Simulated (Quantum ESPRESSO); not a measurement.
A self-consistent single point of MoTe2 (P6_3/mmc, 6 atoms in the cell) with Quantum ESPRESSO

Method: PBE, PSlibrary PAW (PBE) pseudopotentials (plane waves; Quantum ESPRESSO).

Input as run:

```fortran
&control
   calculation = 'scf'
   prefix = 'pwscf'
   outdir = './work'
   pseudo_dir = './'
   tprnfor = .true.
   tstress = .true.
/
&system
   ibrav = 0
   nat = 6
   ntyp = 2
   ecutwfc = 55
   ecutrho = 330
   occupations = 'smearing'
   smearing = 'fermi-dirac'
   degauss = 0.00147
/
&electrons
   conv_thr = 1.0e-11
/
ATOMIC_SPECIES
Te   127.6000  Te.pbe-n-kjpaw_psl.1.0.0.UPF
Mo    95.9500  Mo.pbe-spn-kjpaw_psl.1.0.0.UPF
ATOMIC_POSITIONS bohr
Te    3.2490891847    1.8758625154   22.6528719473
Te    3.2490891847   -1.8758625154    9.7672792583
Te    3.2490891847   -1.8758625154    3.1183134307
Te    3.2490891847    1.8758625154   16.0039061197
Mo    3.2490891847    1.8758625154    6.4427963445
Mo    3.2490891847   -1.8758625154   19.3283890335
K_POINTS automatic
6 6 2  0 0 0
CELL_PARAMETERS angstrom
   1.7193439528    -2.9779910818     0.0000000000
   1.7193439528     2.9779910818     0.0000000000
   0.0000000000     0.0000000000    13.6375240000
```

The program printed (abridged):

```
     file Te.pbe-n-kjpaw_psl.1.0.0.UPF: wavefunction(s)  5S 5P renormalized
     file Mo.pbe-spn-kjpaw_psl.1.0.0.UPF: wavefunction(s)  4S 4D renormalized
     Message from routine setup:
     using ibrav=0 with symmetry is DISCOURAGED, use correct ibrav instead
     G-vector sticks info
     --------------------
     sticks:   dense  smooth     PW     G-vecs:    dense   smooth      PW
     Sum         955     649    199                95447    52093    8401

     bravais-lattice index     =            0
     lattice parameter (alat)  =       6.4982  a.u.
     unit-cell volume          =     942.4282 (a.u.)^3
     number of atoms/cell      =            6
     number of atomic types    =            2
     number of electrons       =        52.00
     number of Kohn-Sham states=           31
     kinetic-energy cutoff     =      55.0000  Ry
     charge density cutoff     =     330.0000  Ry
     scf convergence threshold =      1.0E-11
     mixing beta               =       0.7000
     number of iterations used =            8  plain     mixing
     Exchange-correlation= SLA  PW   PBX  PBC
                           (   1   4   3   4   0   0   0)

     crystal axes: (cart. coord. in units of alat)
               a(1) = (   0.500000  -0.866025   0.000000 )
               a(2) = (   0.500000   0.866025   0.000000 )
               a(3) = (   0.000000   0.000000   3.965909 )

     reciprocal axes: (cart. coord. in units 2 pi/alat)
               b(1) = (  1.000000 -0.577350  0.000000 )
               b(2) = (  1.000000  0.577350 -0.000000 )
               b(3) = ( -0.000000  0.000000  0.252149 )

     ./Te.pbe-n-kjpaw_psl.1.0.0.UPF
     Pseudo is Projector augmented-wave + core cor, Zval =  6.0
     Shape of augmentation charge: PSQ
     Using radial grid of 1245 points,  6 beta functions with:
     Q(r) pseudized with 0 coefficients

     ./Mo.pbe-spn-kjpaw_psl.1.0.0.UPF
     Pseudo is Projector augmented-wave + core cor, Zval = 14.0
     Shape of augmentation charge: PSQ
     Using radial grid of 1229 points,  6 beta functions with:
     Q(r) pseudized with 0 coefficients

     atomic species   valence    mass     pseudopotential
     Te                6.00   127.60000     Te( 1.00)
     Mo               14.00    95.95000     Mo( 1.00)

     24 Sym. Ops., with inversion, found (12 have fractional translation)

   Cartesian axes

     site n.     atom                  positions (alat units)
         1        Te     tau(   1) = (   0.5000000   0.2886751   3.4860342  )
         2        Te     tau(   2) = (   0.5000000  -0.2886751   1.5030796  )
         3        Te     tau(   3) = (   0.5000000  -0.2886751   0.4798750  )
         4        Te     tau(   4) = (   0.5000000   0.2886751   2.4628296  )
         5        Mo     tau(   5) = (   0.5000000   0.2886751   0.9914773  )
         6        Mo     tau(   6) = (   0.5000000  -0.2886751   2.9744319  )

     number of k points=    14  Fermi-Dirac smearing, width (Ry)=  0.0015
                       cart. coord. in units 2pi/alat
        k(    1) = (   0.0000000   0.0000000   0.0000000), wk =   0.0277778
        k(    2) = (   0.0000000   0.0000000  -0.1260745), wk =   0.0277778
        k(    3) = (   0.1666667   0.0962250   0.0000000), wk =   0.1666667
   [... 11 lines left out ...]

     Dense  grid:    95447 G-vectors     FFT dimensions: (  40,  40, 150)

     Smooth grid:    52093 G-vectors     FFT dimensions: (  32,  32, 128)

     Initial potential from superposition of free atoms

     starting charge      51.9974, renormalised to      52.0000

     Self-consistent Calculation

     iteration #  1     ecut=    55.00 Ry     beta= 0.70
     Davidson diagonalization with overlap
     ethr =  1.00E-02,  avg # of iterations =  2.1

     total energy              =   -2177.42006919 Ry
     estimated scf accuracy    <       1.26717776 Ry

     iteration #  2     ecut=    55.00 Ry     beta= 0.70
     Davidson diagonalization with overlap
     ethr =  2.44E-03,  avg # of iterations =  5.7

     total energy              =   -2176.66049447 Ry
     estimated scf accuracy    <      15.57848686 Ry

     iteration #  3     ecut=    55.00 Ry     beta= 0.70
     Davidson diagonalization with overlap
     ethr =  2.44E-03,  avg # of iterations =  5.9

     total energy              =   -2178.28623647 Ry
     estimated scf accuracy    <       0.19975465 Ry

   [... 13 blocks of this kind left out ...]

     iteration # 17     ecut=    55.00 Ry     beta= 0.70
     Davidson diagonalization with overlap
     ethr =  1.00E-13,  avg # of iterations =  2.4

     total energy              =   -2178.33089630 Ry
     estimated scf accuracy    <          4.3E-11 Ry

     iteration # 18     ecut=    55.00 Ry     beta= 0.70
     Davidson diagonalization with overlap
     ethr =  1.00E-13,  avg # of iterations =  2.0

     End of self-consistent calculation

          k = 0.0000 0.0000 0.0000 (  6547 PWs)   bands (ev):

   -49.6512 -49.6511 -23.8888 -23.8887 -23.7102 -23.7102 -23.7101 -23.7101
    -2.4030  -2.0428  -1.4269  -0.8362   4.7840   6.2064   7.7703   9.0810
     9.0810   9.0959   9.0959   9.8716   9.9624   9.9624  10.0006  10.0006
    10.8751  11.1779  14.2952  14.2952  14.4351  14.4351  14.5767

          k = 0.0000 0.0000-0.1261 (  6528 PWs)   bands (ev):

   -49.6511 -49.6511 -23.8888 -23.8888 -23.7101 -23.7101 -23.7101 -23.7101
    -2.2652  -2.2652  -1.0946  -1.0946   5.3358   5.3358   8.8990   8.8990
     9.0883   9.0883   9.0883   9.0883   9.9816   9.9816   9.9816   9.9816
    11.0934  11.0934  14.3355  14.3355  14.3355  14.3355  14.7585

   [... 12 blocks of this kind left out ...]

     the Fermi energy is    11.5566 ev

!    total energy              =   -2178.33089630 Ry
     estimated scf accuracy    <          2.4E-13 Ry
     smearing contrib. (-TS)   =      -0.00000000 Ry
     internal energy E=F+TS    =   -2178.33089630 Ry

     The total energy is F=E-TS. E is the sum of the following terms:
     one-electron contribution =    -172.42117181 Ry
     hartree contribution      =     113.98520146 Ry
     xc contribution           =    -105.90503779 Ry
     ewald contribution        =    -220.17254367 Ry
     one-center paw contrib.   =   -1793.81734449 Ry

     convergence has been achieved in  18 iterations

     Forces acting on atoms (cartesian axes, Ry/au):

     atom    1 type  1   force =    -0.00000000    0.00000000    0.05246924
     atom    2 type  1   force =     0.00000000   -0.00000000    0.05246924
     atom    3 type  1   force =     0.00000000   -0.00000000   -0.05246924
     atom    4 type  1   force =    -0.00000000    0.00000000   -0.05246924
     atom    5 type  2   force =    -0.00000000    0.00000000    0.00000000
     atom    6 type  2   force =     0.00000000   -0.00000000    0.00000000

     Total force =     0.104938     Total SCF correction =     0.000001

          total   stress  (Ry/bohr**3)                   (kbar)     P=      118.76
   0.00074011  -0.00000000   0.00000000          108.87       -0.00        0.00
   0.00000000   0.00074011   0.00000000            0.00      108.87        0.00
   0.00000000   0.00000000   0.00094170            0.00        0.00      138.53

   JOB DONE.
```

The run converged in 18 iterations.

The starting cell has typed, rounded lattice constants, without a prior relaxation at this level. Its lattice was rescaled by a random factor within 2.5 % of one. With a pressure of about 12 GPa the cell is away from its equilibrium volume at this level. Forces in this geometry exceed 1 eV/Å.

Cost on one core of a shared machine: roughly 80 s.
